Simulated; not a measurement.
**PBE against r2SCAN: RbCl, biaxial strain −2.12 %, plane normal [111], relaxed out of plane**

The parent structure is RbCl in the rock salt structure (space group Fm-3m, No. 225; a = 6.698 Å). Axes: x, y, z lie along the cube axes.

(Cell as relaxed with PBE.)

Levels (PAW): PBE (420 eV, spin-orbit coupling left out); r2SCAN (500 eV, no spin-orbit coupling).

Each level relaxes its own structure.

```csv
base,PBE,r2SCAN
volume per atom,37.56 Å³,36.16 Å³
lattice parameter a,6.698 Å,6.614 Å
band gap,4.84 eV,5.55 eV
```

Now apply this change: compressive biaxial strain of 2.12 % in the plane normal to [111], as in epitaxy on a mismatched substrate; the out-of-plane cell vector and the atoms relax.

```tsv
quantity	PBE	r2SCAN
energy relative to the base (free energy F)	+2.3 meV/atom	?
valley order (the lowest conduction-band minima on the path, energy above the VBM, named in the base's zone)	Γ 4.87 eV; X along [010] 6.20 eV	?
```

### Question
Given the PBE results, estimate those of r2SCAN.

### Answer

- energy relative to the base (free energy F), r2SCAN: +2.2 meV/atom
- valley order (the lowest conduction-band minima on the path, energy above the VBM, named in the base's zone), r2SCAN: Γ 5.58 eV; X along [010] 6.63 eV

Both order the valleys alike. Neither level is exact; r2SCAN is the comparison here, not a measurement.

No phonon test of stability was made.
